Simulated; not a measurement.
# What Mg interstitial (started 1.85 Å from the nearest host atom), symmetric start does to MgS

Base system: a 24-atom supercell of MgS in the rock salt structure (space group Fm-3m, No. 225; a = 5.230 Å) at its relaxed geometry.

Modification: a neutral Mg interstitial (started 1.85 Å from the nearest host atom), symmetric start, atoms relaxed at fixed cell.

Computed with PBE (PAW; 420 eV plane waves; no spin-orbit coupling). Settings: 4×3×4 k-points, 0.01 eV Fermi–Dirac smearing.

```json
[
 {"quantity": "pressure", "base": "0.0 GPa", "changed": "7.0 GPa", "shift": "+7.0 GPa"},
 {"quantity": "gap of the supercell", "base": "2.76 eV", "changed": "zero", "shift": "–"},
 {"quantity": "total moment of the cell", "base": "–", "changed": "0.3 μB", "shift": "–"},
 {"quantity": "largest displacement of a host atom from its site in the perfect cell", "base": "–", "changed": "0.68 Å", "shift": "–"},
 {"quantity": "final site of the added atom", "base": "–", "changed": "6 S at 2.23–3.17 Å", "shift": "–"}
]
```

Cost of the whole job for the changed cell (relaxation, final SCF and bands): very roughly 12 core-minutes.

MgS itself is non-magnetic; other spin states of the defect cell were not ruled out. In so small a cell the defect repeats every few ångströms: this is an ordered compound, not a dilute defect. The mesh was chosen for an insulator and is coarse for the gapless case. The defect started on the symmetric site and kept its symmetry, so it may sit on a saddle. Seeded moments were not kept for Mg interstitial (started 1.85 Å from the nearest host atom). The defect cell is spin-polarised and ends with 0.3 μB, a fractional moment that hangs on the mesh and smearing.
